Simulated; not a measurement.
The reference is InSb in the rock salt structure (space group Fm-3m, No. 225; a = 6.088 Å), a hypothetical phase at zero pressure, where InSb's stable form is zinc blende. Axes: x, y, z lie along the cube axes.

Method: plane-wave PAW DFT at the r2SCAN level (unnamed code 500 eV), spin-orbit coupling left out.

One change was made to it. Results:

The energy rises by 1.8 meV/atom; the pressure goes from zero to -0.7 GPa; the volume per atom goes up by 0.38 Å³, from 28.20 Å³ to 28.58 Å³; the space group changes from Fm-3m (No. 225) to I4/mmm (No. 139).

What was done to the base?
(A) biaxial strain −0.27 %, plane normal [001]
(B) isotropic strain −1.11 %
(C) uniaxial strain ε_yy = +1.34 %
(D) strain (xx, yy, zz, yz, xz, xy) = (+1.78, +1.29, +0.81, −1.61, +0.84, +0.51) %
(E) biaxial strain −2.26 %, plane normal [110]

C, uniaxial strain ε_yy = +1.34 %. For comparison, the energy relative to the base in the other runs (the biaxial ones with the cell relaxed along the plane normal): isotropic strain −1.11 % gives +5.6 meV/atom; biaxial strain −0.27 %, plane normal [001] gives +0.2 meV/atom; strain (xx, yy, zz, yz, xz, xy) = (+1.78, +1.29, +0.81, −1.61, +0.84, +0.51) % gives +8.1 meV/atom; biaxial strain −2.26 %, plane normal [110] gives +6.6 meV/atom.

Relaxations keep the symmetry of their start, so a distortion to a lower symmetry or another phase is not found.
